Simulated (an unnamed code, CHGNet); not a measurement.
For A15 V3Si (cubic form, which distorts at low temperature), the machine-learned potential CHGNet 0.3.0 (trained on PBE and PBE+U data) gives:

| Quantity | Value |
|---|---|
| equilibrium lattice constant a | 4.704 Å |
| enthalpy of formation | -0.476 eV/atom |

What does LDA in the unnamed code (PAW) give for the same quantities?


- lattice constant a: 4.606 Å (drops by 2.1 %)
- formation enthalpy: -0.512 eV/atom (moves by -0.036 eV/atom)

For comparison: lattice constant a 4.724 Å (measured, temperature not stated, not corrected to a static lattice; as tabulated in Zeng et al. (2023), arXiv:2309.11055); formation enthalpy -0.481 ± 0.02 eV/atom (measured, 298 K, copied from a table, unchecked, not corrected to a static lattice; as tabulated in Wang et al. (2021), doi:10.1038/s41598-021-94550-5).

Changes are worked out from the printed values.

Unless a cell is named, each level is at its own relaxed cell (CHGNet 0.3.0 13.01, LDA 12.22 Å³/atom).

The crystal itself was run without spin with LDA.

Caveats: symmetry holds this phase in the static calculation, where it need not be a minimum (LDA); the energies of CHGNet 0.3.0 hold corrections fitted to measured formation enthalpies (CHGNet 0.3.0). The unnamed code's density-functional and Hartree–Fock values are scalar-relativistic unless marked +SOC, with PAW data made under PBE.

The unnamed code is a quantum-chemistry and plane-wave program.
